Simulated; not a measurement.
Adsorption energy and surface dipole of H on the 1x1 (110) surface of bcc W, one in a 3x3 cell, started at the site 'bridge W-W (span 2.8 Å)', worked from the runs' numbers; total energies count from the potentials' own zero.

All values below come from PBE (plane waves to 420 eV, PAW).

Model: 37-atom slab, 6.6 Å thick at the start under the adsorbate (thin: gaps and levels are the slab's own), 4x4x1 mesh, Fermi-Dirac 0.1 eV, dipole correction, 18 atoms held, the rest relaxed; held to the start's symmetry, so lower structures may exist; no spin, no spin-orbit, no U, no dispersion correction. At the end it is bonded to 2 W. In PBE this state lies 0.06 eV over the lowest of the starts that converged ('hollow W-W-W').

```csv
quantity,value
slab with the adsorbate,-373843.940 eV
"clean slab, same cell and mesh",-373827.371 eV
"reference, ½ H2(g)",-15.872 eV
area of the cell,64.53 Å²
change of the step from the bottom to the top vacuum level,-0.015 eV
```

Problem. What is the adsorption energy against this reference?

Solution. E(slab + adsorbate) − E(slab) − E(reference) = -0.70 eV, so in this state the adsorbate is more stable than in the reference, at a coverage of 1.55 a nm².
